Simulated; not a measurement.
**Li2S: strain along the normal**

Li2S (antifluorite, Fm-3m, 15.069 Å³/atom at rest) under an equal strain ε in the (111) plane with the normal axis free, as in a coherent film. PBEsol in a plane-wave DFT program (PAW, default set), 420 eV, 10×10×10 Γ-centred mesh, Fermi-Dirac smearing 0.05 eV; ions are relaxed within the symmetry of each cell.

Here s stands for strain and y for normal strain.

| strain (%) | normal strain (%) |
|---|---|
| -2.50 | ? |
| -1.25 | 0.56 |
| -0.83 | 0.37 |
| -0.42 | 0.19 |
| 0.00 | 0.00 |
| 0.42 | -0.18 |
| 0.83 | -0.36 |
| 1.25 | -0.54 |

Q: Fit y against s with a straight line, and predict the withheld value at s = -2.50.

A: Means: s 0, y 0.006. About the means, the sum of products is -2.1363 and the sum of squares of s is 4.8556; the slope is their ratio. Least squares gives y = 0.006 - 0.4400·s. Residuals (row less fit): 0.004, -0.001, -0.001, -0.006, -0.001, -0.001, 0.004; standard error 0.004 (degrees of freedom: 5). The slope, -0.44 ± 0.00, is the elastic response of the normal axis. At the withheld row, y = 0.006 - 0.4400 × (-2.50) = 1.106%. The calculation gives 1.14%, 0.034% above the prediction (2.0 % of the range of y, with the withheld value counted in). The row lies outside the fitted rows, so this is an extrapolation. The residuals are positive at both ends and negative between, the sign of a slight upward curvature.

One order more, fitted to all 13 runs of the series, follows each within 0.01, so the miss is the next term of a smooth law. Rows are the converged runs of the series near zero and its far end; series whose fitted rows scatter by over a few per cent of the range, as at a crossing or softening among them, aren't shown in this form. Most that stay on the fit to the last digits aren't either.
